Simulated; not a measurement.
We look at the energy change from cell B to cell A (N taken out). Reaction: cell B → cell A + 1/2 N2 (gas). A negative value means that the right-hand side lies lower.

Cell A: a periodic cell of TiN (rock salt, Fm-3m) with two planar defects parallel to (311), composition Ti44N43, 29.9 Å² in cross-section and 29.9 Å long, its in-plane vectors held at the host's; metallic (partly filled levels) with PBE; spin state with PBE: no moments, k-point mesh 7×2×1.
```xyz
87
Lattice="3.0031 0.0000 0.0000 0.0000 9.9600 0.0515 0.0000 0.1570 29.9306" Properties=species:S:1:pos:R:3 pbc="T T T"
Ti     0.0000     0.9533     0.7617
Ti     0.0000     6.1792     3.2811
Ti     0.0000     4.4042     7.1114
Ti     0.0000     2.6250    10.9115
Ti     0.0000     9.8421     9.6568
Ti     0.0000     8.0078    13.3666
N      1.5016     2.2099     1.2543
N      1.5016     7.5930     3.8980
N      1.5016     5.7628     7.7439
N      1.5016     3.9269    11.6815
N      1.5016     9.3012    13.8841
Ti     1.5016     5.9374     0.7918
Ti     1.5016     3.9853     4.5132
Ti     1.5016     2.1529     8.3710
Ti     1.5016     9.3861     7.1193
Ti     1.5016     7.5502    10.8981
N      0.0000     2.6129     3.8717
N      0.0000     0.7971     7.6980
N      0.0000     9.8395     2.6011
N      0.0000     8.0319     6.4731
N      0.0000     6.1868    10.3386
Ti     1.5016     1.2030     3.2434
Ti     1.5016     8.4347     2.0807
Ti     1.5016     6.6876     5.8062
Ti     1.5016     4.8415     9.7124
Ti     1.5016     2.8772    13.4763
Ti     1.5016    10.3258    12.2225
N      0.0000     7.1891     1.2799
N      0.0000     5.3203     5.1977
N      0.0000     3.5114     9.0033
N      0.0000     1.6873    12.8138
N      0.0000     8.9162    11.5544
Ti     0.0000     3.4539     2.0465
Ti     0.0000     1.7053     5.7954
Ti     0.0000     8.9662     4.5436
Ti     0.0000     7.1181     8.4018
Ti     0.0000     5.3435    12.2726
N      1.5016     4.8623     2.5713
N      1.5016     3.0634     6.4385
N      1.5016     1.2492    10.2583
N      1.5016     0.3447     5.1604
N      1.5016     8.4830     9.0103
N      1.5016     6.6547    12.8668
Ti     0.0000     4.3128    15.5559
Ti     0.0000     8.9481    18.1346
Ti     0.0000     0.7486    21.8897
Ti     0.0000     2.5384    25.6793
Ti     0.0000     5.2411    24.4755
Ti     0.0000     7.0470    28.1767
N      1.5016     3.0223    15.9371
N      1.5016     7.5344    18.7201
N      1.5016     9.3353    22.5630
N      1.5016     1.1657    26.3730
N      1.5016     5.8003    28.8479
Ti     1.5016     9.2203    15.7305
Ti     1.5016     1.2004    19.2928
Ti     1.5016     2.9846    23.1692
Ti     1.5016     5.7238    21.9197
Ti     1.5016     7.5165    25.7014
N      0.0000     2.5691    18.6523
N      3.0031     4.3525    22.5263
N      3.0031     5.2927    17.3782
N      3.0031     7.0707    21.2622
N      0.0000     8.8721    25.1270
N      0.0000     0.8179    28.8223
Ti     1.5016     3.9605    18.0131
Ti     1.5016     6.6892    16.8688
Ti     1.5016     8.4348    20.6429
Ti     1.5016     0.2642    24.4573
Ti     1.5016     2.0674    28.1499
Ti     1.5016     4.7492    27.1111
N      0.0000     7.9528    16.1287
N      3.0031     9.8119    20.0277
N      0.0000     1.6256    23.7928
N      3.0031     3.4176    27.6383
N      0.0000     6.1457    26.3972
Ti     0.0000     1.7572    16.7756
Ti     3.0031     3.4568    20.6041
Ti     0.0000     6.1593    19.3234
Ti     3.0031     7.9631    23.1987
Ti     0.0000    -0.2299    27.0815
N      1.5016     0.3517    17.4054
N      1.5016     2.1013    21.2352
N      1.5016     3.8918    25.1009
N      1.5016     4.8084    19.9695
N      1.5016     6.6024    23.8163
N      1.5016     8.3958    27.6599
```

Cell B: a periodic cell of TiN (rock salt, Fm-3m) with two planar defects parallel to (311), composition Ti44N44, 29.9 Å² in cross-section and 30.3 Å long, its in-plane vectors held at the host's; metallic (partly filled levels) with PBE; spin state with PBE: run without spin, k-point mesh 7×2×1.
```yaml
crystal:
  lattice:
    - [3.00310, 0.00000, 0.00000]
    - [0.00000, 9.96017, 0.00000]
    - [0.00000, 0.00000, 30.25979]
  atoms:
    - { symbol: Ti, position: [0.00000, 0.09544, 0.02491] }
    - { symbol: Ti, position: [0.00000, 0.62181, 0.10697] }
    - { symbol: Ti, position: [0.00000, 0.44503, 0.23398] }
    - { symbol: Ti, position: [0.00000, 0.26345, 0.35877] }
    - { symbol: Ti, position: [0.00000, 0.99201, 0.31889] }
    - { symbol: Ti, position: [0.00000, 0.80944, 0.44061] }
    - { symbol: N, position: [0.50000, 0.22172, 0.04093] }
    - { symbol: N, position: [0.50000, 0.76372, 0.12740] }
    - { symbol: N, position: [0.50000, 0.58260, 0.25455] }
    - { symbol: N, position: [0.50000, 0.40077, 0.38210] }
    - { symbol: N, position: [0.50000, 0.93416, 0.46300] }
    - { symbol: Ti, position: [0.50000, 0.59544, 0.02491] }
    - { symbol: Ti, position: [0.50000, 0.40183, 0.14831] }
    - { symbol: Ti, position: [0.50000, 0.21965, 0.27605] }
    - { symbol: Ti, position: [0.50000, 0.94503, 0.23398] }
    - { symbol: Ti, position: [0.50000, 0.76345, 0.35877] }
    - { symbol: N, position: [0.00000, 0.26372, 0.12740] }
    - { symbol: N, position: [0.00000, 0.08260, 0.25455] }
    - { symbol: N, position: [0.00000, 0.98878, 0.08412] }
    - { symbol: N, position: [0.00000, 0.80973, 0.21218] }
    - { symbol: N, position: [0.00000, 0.62750, 0.33958] }
    - { symbol: N, position: [0.00000, 0.43416, 0.46300] }
    - { symbol: Ti, position: [0.50000, 0.12181, 0.10697] }
    - { symbol: Ti, position: [0.50000, 0.84724, 0.06692] }
    - { symbol: Ti, position: [0.50000, 0.67363, 0.19098] }
    - { symbol: Ti, position: [0.50000, 0.49201, 0.31889] }
    - { symbol: Ti, position: [0.50000, 0.30944, 0.44061] }
    - { symbol: Ti, position: [0.50000, 0.04075, 0.40570] }
    - { symbol: N, position: [0.00000, 0.72172, 0.04093] }
    - { symbol: N, position: [0.00000, 0.53651, 0.17052] }
    - { symbol: N, position: [0.00000, 0.35610, 0.29659] }
    - { symbol: N, position: [0.00000, 0.17411, 0.42338] }
    - { symbol: N, position: [0.00000, 0.90077, 0.38210] }
    - { symbol: Ti, position: [0.00000, 0.34724, 0.06692] }
    - { symbol: Ti, position: [0.00000, 0.17363, 0.19098] }
    - { symbol: Ti, position: [0.00000, 0.90183, 0.14831] }
    - { symbol: Ti, position: [0.00000, 0.71965, 0.27605] }
    - { symbol: Ti, position: [0.00000, 0.54075, 0.40570] }
    - { symbol: N, position: [0.50000, 0.48878, 0.08412] }
    - { symbol: N, position: [0.50000, 0.30973, 0.21218] }
    - { symbol: N, position: [0.50000, 0.12750, 0.33958] }
    - { symbol: N, position: [0.50000, 0.03651, 0.17052] }
    - { symbol: N, position: [0.50000, 0.85610, 0.29659] }
    - { symbol: N, position: [0.50000, 0.67411, 0.42338] }
    - { symbol: Ti, position: [0.00000, 0.40456, 0.52491] }
    - { symbol: Ti, position: [0.00000, 0.87819, 0.60697] }
    - { symbol: Ti, position: [0.00000, 0.05497, 0.73398] }
    - { symbol: Ti, position: [0.00000, 0.23655, 0.85877] }
    - { symbol: Ti, position: [0.00000, 0.50799, 0.81889] }
    - { symbol: Ti, position: [0.00000, 0.69056, 0.94061] }
    - { symbol: N, position: [0.50000, 0.27828, 0.54093] }
    - { symbol: N, position: [0.50000, 0.73628, 0.62740] }
    - { symbol: N, position: [0.50000, 0.91740, 0.75455] }
    - { symbol: N, position: [0.50000, 0.09923, 0.88210] }
    - { symbol: N, position: [0.50000, 0.56584, 0.96300] }
    - { symbol: Ti, position: [0.50000, 0.90456, 0.52491] }
    - { symbol: Ti, position: [0.50000, 0.09817, 0.64831] }
    - { symbol: Ti, position: [0.50000, 0.28035, 0.77605] }
    - { symbol: Ti, position: [0.50000, 0.55497, 0.73398] }
    - { symbol: Ti, position: [0.50000, 0.73655, 0.85877] }
    - { symbol: N, position: [0.00000, 0.23628, 0.62740] }
    - { symbol: N, position: [0.00000, 0.41740, 0.75455] }
    - { symbol: N, position: [0.00000, 0.51122, 0.58412] }
    - { symbol: N, position: [0.00000, 0.69027, 0.71218] }
    - { symbol: N, position: [0.00000, 0.87250, 0.83958] }
    - { symbol: N, position: [0.00000, 0.06584, 0.96300] }
    - { symbol: Ti, position: [0.50000, 0.37819, 0.60697] }
    - { symbol: Ti, position: [0.50000, 0.65276, 0.56692] }
    - { symbol: Ti, position: [0.50000, 0.82637, 0.69098] }
    - { symbol: Ti, position: [0.50000, 0.00799, 0.81889] }
    - { symbol: Ti, position: [0.50000, 0.19056, 0.94061] }
    - { symbol: Ti, position: [0.50000, 0.45925, 0.90570] }
    - { symbol: N, position: [0.00000, 0.77828, 0.54093] }
    - { symbol: N, position: [0.00000, 0.96349, 0.67052] }
    - { symbol: N, position: [0.00000, 0.14390, 0.79659] }
    - { symbol: N, position: [0.00000, 0.32589, 0.92338] }
    - { symbol: N, position: [0.00000, 0.59923, 0.88210] }
    - { symbol: Ti, position: [0.00000, 0.15276, 0.56692] }
    - { symbol: Ti, position: [0.00000, 0.32637, 0.69098] }
    - { symbol: Ti, position: [0.00000, 0.59817, 0.64831] }
    - { symbol: Ti, position: [0.00000, 0.78035, 0.77605] }
    - { symbol: Ti, position: [0.00000, 0.95925, 0.90570] }
    - { symbol: N, position: [0.50000, 0.01122, 0.58412] }
    - { symbol: N, position: [0.50000, 0.19027, 0.71218] }
    - { symbol: N, position: [0.50000, 0.37250, 0.83958] }
    - { symbol: N, position: [0.50000, 0.46349, 0.67052] }
    - { symbol: N, position: [0.50000, 0.64390, 0.79659] }
    - { symbol: N, position: [0.50000, 0.82589, 0.92338] }
```

Reference: an isolated N2 molecule (singlet) in a box of 11 × 11 × 13 Å.

Computed with an electronic-structure code (plane waves, PAW), the program's default PAW set, cutoff 420 eV, 500 eV for r2SCAN. The structures are at rest with PBE, within the held lattices; other levels are single points on them. Neutral cells; Fermi-Dirac smearing of at most 0.05 eV in the solids, energies taken to zero width. The lattices are those relaxed with PBE, so at other levels the solids can be strained, which adds to the spread. Larger cells are relaxed from a start prepared with the learned potential CHGNet, on a coarser mesh till forces fall under 0.03 eV/Å, which some starts already meet. A dispersion term (D3(BJ), or D4 for r2SCAN) was computed beside these levels and is taken off wherever the name lacks it. The PAW files were made for PBE and serve at the other functionals too. Space groups of crystals are read within 0.01 Å. Static lattices, no vibrational contributions. No structure search was made; lower ones may exist. Values are for these cell sizes. Cell A has symmetry Pm within 0.02 Å and got no random move, so less symmetric positions, which may lie lower, weren't tried. Cell B has symmetry Cmc2₁ within 0.02 Å and got no random move, so less symmetric positions, which may lie lower, weren't tried.

Problem. Estimate the value that r2SCAN returns for this input.

Solution. 2.91 eV, for cell B → cell A + 1/2 N2 (gas).

Problem. How does the value move with the functional?

Solution. 
```json
[
 {"Level": "PBE", "value (eV)": "2.50", "less r2SCAN": "-0.41"}
]
```

The levels shown span 0.41 eV, from PBE (2.50) to r2SCAN (2.91).

The program is a code for electronic structure.
